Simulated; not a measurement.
Base system: GaN in the wurtzite structure (space group P6_3mc, No. 186; a = 3.183 Å, c = 5.185 Å).

Levels (PAW): PBEsol (420 eV, no SOC); r2SCAN (500 eV, without spin-orbit coupling); HSE06 (420 eV, no spin-orbit coupling).

At the geometry relaxed with PBEsol, these levels gave the following band gaps, in shuffled order: (a) 3.19 eV, (b) 1.88 eV, (c) 2.35 eV.

**Question.** Match each gap to its level.

**Answer.** (a) HSE06; (b) PBEsol; (c) r2SCAN.

Single points use the geometry relaxed with PBEsol. No phonon test of stability was made.
